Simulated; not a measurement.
Cell and atoms of liquid or glassy (it is in mid-quench) Ge₁₆Na₁₂O₃₈: The frame is taken from the quench, at a set temperature of 1232 K (mean kinetic temperature of the ramp that ends there 1428 K), run with the CHGNet potential and a short-range wall. O atoms were pushed apart under 1.9 Å during the dynamics, to hinder bonds among them. The volume is set by the preparation, not predicted. It is a model cell: composition and starting density were chosen by hand, and all elements were melted together. The stretch lasted under a few ps.

```xyz
66
Lattice="9.7459 0.0000 0.0000 0.0000 9.7459 0.0000 0.0000 0.0000 9.7459" Properties=species:S:1:pos:R:3 pbc="T T T"
Ge     4.7681     8.0661     0.3512
Ge     7.6451     9.3913     9.6931
Ge     8.5015     8.4893     4.0891
Ge     5.5818     3.6819     2.0682
Ge     0.6153     1.2864     4.5158
Ge     4.0945     3.7191     6.4412
Ge     5.5877     5.2469     9.3370
Ge     3.3483     1.2346     6.0240
Ge     0.4390     6.2593     2.7841
Ge     5.8935     5.4897     4.6218
Ge     7.9239     1.3174     2.6698
Ge     0.6193     3.0552     1.9947
Ge     2.8991     6.4834     5.0060
Ge     7.6876     5.0559     7.1698
Ge     9.1618     6.5607     9.6696
Ge     3.0834     8.4366     7.6477
Na     1.1004     8.8051     1.1337
Na     5.7962     1.7630     9.6706
Na     0.1417     0.6317     8.3050
Na     7.9621     1.1390     6.4259
Na     0.1740     8.3382     6.6774
Na     6.7354     7.5481     2.2153
Na     2.6917     2.0558     9.4731
Na     5.9032     8.0481     6.4825
Na     8.2826     2.9208     9.2975
Na     2.3077     5.1114     0.2656
Na     1.0147     4.0417     6.9137
Na     3.9734     0.8111     3.0477
O      6.3555     1.9124     2.1631
O      2.4656     7.4166     6.3187
O      8.7828     8.1555     9.1209
O      2.7837     4.9252     5.9605
O      0.3727     9.2865     4.3443
O      6.6101     6.1137     8.2245
O      6.6122     4.4708     3.4190
O      4.1622     9.5405     6.9544
O      0.7398     4.6215     3.0445
O      5.6198     4.4518     6.0107
O      3.9424     3.6815     2.0501
O      8.6659     1.9066     4.2200
O      1.0153     6.7874     0.8912
O      7.0454     9.3200     3.2232
O      7.4559     0.8796     8.5564
O      2.5556     0.4383     4.6895
O      4.0168     4.4780     8.6174
O      1.2329     1.7816     2.9549
O      4.9909     6.2974     1.1778
O      7.8211     8.5890     5.8999
O      7.3525     5.9955     5.6725
O      8.6734     6.7665     3.6707
O      1.8730     6.9219     3.7451
O      8.5636     2.8774     1.7582
O      0.5779     1.4496     6.2605
O      4.1184     7.4603     8.5834
O      4.3135     2.3611     5.1571
O      8.7052     0.1062     1.4093
O      1.9793     9.3087     8.6365
O      4.5695     6.5900     4.3492
O      0.8274     2.8006     0.3033
O      4.1052     9.5147     1.0784
O      9.3448     5.7006     7.8788
O      3.1681     2.4271     7.4858
O      8.1281     3.4476     7.1751
O      6.3952     8.4133     0.4993
O      8.2047     5.8532     1.2143
O      6.2066     3.9180     0.3531
```

The numbers are results of PBE, scalar-relativistic without spin-orbit coupling (plane waves to 420 eV, PAW), not measurements. Sampling: the zone centre alone; Fermi-Dirac width 0.1 eV; no spin polarisation.

What static pressure (without the ions' kinetic part) does the frame have on this sampling and cutoff?

4.75 GPa

What forces act on the atoms?


| atom | Fx | Fy | Fz |
|---|---|---|---|
| Ge1 | -3.85 | -0.47 | 2.37 |
| Ge2 | 2.97 | 0.26 | 1.40 |
| Ge3 | -2.16 | 2.43 | 4.50 |
| Ge4 | 3.43 | -1.22 | 1.41 |
| Ge5 | 0.39 | -1.05 | 1.94 |
| Ge6 | -1.26 | 0.65 | 1.71 |
| Ge7 | -5.18 | 2.49 | -0.43 |
| Ge8 | -1.57 | -2.44 | 1.22 |
| Ge9 | -0.65 | 0.61 | -1.23 |
| Ge10 | 2.71 | -1.08 | 1.65 |
| Ge11 | 0.33 | 0.95 | -0.51 |
| Ge12 | -3.64 | 1.54 | -0.57 |
| Ge13 | 1.17 | -2.88 | -0.32 |
| Ge14 | 0.54 | 1.86 | -0.88 |
| Ge15 | -0.74 | -2.56 | -0.39 |
| Ge16 | -2.81 | 0.73 | 0.41 |
| Na17 | 0.66 | 1.87 | 0.05 |
| Na18 | -1.06 | -0.13 | -0.09 |
| Na19 | 0.38 | 0.80 | 0.17 |
| Na20 | -0.42 | 0.58 | -0.85 |
| Na21 | 0.00 | -0.54 | -0.20 |
| Na22 | 0.22 | -2.36 | 1.09 |
| Na23 | 0.66 | -0.65 | 0.61 |
| Na24 | 0.02 | -0.22 | 0.19 |
| Na25 | 0.48 | 0.44 | 0.54 |
| Na26 | 0.84 | -0.41 | 0.07 |
| Na27 | -0.76 | -0.59 | 0.16 |
| Na28 | 0.34 | 0.38 | -0.31 |
| O29 | -3.07 | 0.84 | -0.23 |
| O30 | -1.12 | 2.12 | 2.39 |
| O31 | 0.76 | 1.37 | -1.38 |
| O32 | 0.41 | -0.54 | -0.95 |
| O33 | -1.69 | -2.63 | -1.53 |
| O34 | 0.24 | -0.21 | 0.09 |
| O35 | -1.02 | -0.02 | -1.70 |
| O36 | 1.96 | 2.55 | -1.88 |
| O37 | 0.79 | -2.78 | -0.61 |
| O38 | -0.87 | -0.75 | 1.49 |
| O39 | -2.12 | -0.46 | -0.03 |
| O40 | -0.90 | -0.84 | -0.16 |
| O41 | -0.84 | -1.28 | 1.17 |
| O42 | 2.01 | 0.68 | 1.36 |
| O43 | -0.04 | 0.31 | -0.10 |
| O44 | -0.06 | 0.39 | 0.86 |
| O45 | 2.01 | 0.73 | -0.76 |
| O46 | 1.90 | -0.29 | -0.56 |
| O47 | 0.10 | 1.09 | -2.60 |
| O48 | 1.80 | 0.64 | -2.50 |
| O49 | -0.37 | 0.54 | -1.10 |
| O50 | 1.39 | 0.52 | -0.94 |
| O51 | -1.48 | 0.39 | -1.93 |
| O52 | 0.71 | -0.81 | 1.29 |
| O53 | 0.67 | 0.84 | 0.46 |
| O54 | 1.38 | -1.61 | 0.43 |
| O55 | 1.06 | 1.51 | 0.09 |
| O56 | -0.29 | 0.23 | -0.99 |
| O57 | -0.74 | -0.54 | -0.30 |
| O58 | 0.07 | 0.97 | -0.01 |
| O59 | 1.62 | 1.01 | -1.00 |
| O60 | -0.41 | -0.90 | -0.66 |
| O61 | 0.01 | 1.12 | 1.90 |
| O62 | 0.50 | -0.16 | -2.64 |
| O63 | -0.16 | -1.20 | 0.08 |
| O64 | 1.50 | 0.29 | -1.28 |
| O65 | 1.19 | 0.74 | -1.13 |
| O66 | 2.08 | -2.87 | 1.67 |
(forces in eV/Å)
